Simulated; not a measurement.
```xyz
30
Lattice="3.9770 0.0000 0.0000 0.0000 3.9770 0.0000 0.0000 0.0000 26.4488" Properties=species:S:1:pos:R:3 pbc="T T T"
La     0.0000     0.0000     0.1852
O      1.9885     1.9885    -0.3945
Sc     1.9885     1.9885     2.1594
O      1.9885     0.0000     1.6020
O      0.0000     1.9885     1.6020
La     0.0000     0.0000     4.8653
O      1.9885     1.9885     4.1358
Sc     1.9885     1.9885     6.8191
O      1.9885     0.0000     6.2706
O      0.0000     1.9885     6.2706
La     0.0000     0.0000     9.5234
O      1.9885     1.9885     8.7944
Sc     1.9885     1.9885    11.4777
O      1.9885     0.0000    10.9290
O      0.0000     1.9885    10.9290
La     0.0000     0.0000    14.1712
O      1.9885     1.9885    13.4521
Sc     1.9885     1.9885    16.1215
O      1.9885     0.0000    15.5693
O      0.0000     1.9885    15.5693
Na     0.0000     0.0000    18.4213
O      1.9885     1.9885    18.1201
Ta     1.9885     1.9885    20.1077
O      1.9885     0.0000    20.1053
O      0.0000     1.9885    20.1053
Na     0.0000     0.0000    22.1323
O      1.9885     1.9885    22.0954
Ta     1.9885     1.9885    24.1206
O      1.9885     0.0000    24.1131
O      0.0000     1.9885    24.1131
```

Level of theory: PBE (plane waves to 420 eV, PAW). Spin–orbit coupling is left out; the runs are not spin-polarised. Its k-point mesh 9×9×2, Fermi–Dirac width 0.05 eV.

Task: This cell holds two materials in layers. Name them, and give its main results.

Result: A (001) superlattice of 4 unit cells of LaScO3 and 2 of NaTaO3 (both in the cubic perovskite type), in-plane lattice that of NaTaO3; the cell holds La4O18Sc4Na2Ta2 (LaScO3 and NaTaO3 held in this type, which need not be the stable form; untilted, as the cell's symmetry holds it, where a distortion can lie lower; ending in P4mm with a mean c/a of 1.11, so no longer cubic).
The strain of bulk LaScO3 held on this lattice is -2.30 % in plane. In the relaxed superlattice the LaScO3 layers are polar and strongly stretched along the normal. The PBE gap on the k-point mesh is 2.27 eV, with the highest valence states in LaScO3 and the lowest conduction states in NaTaO3.
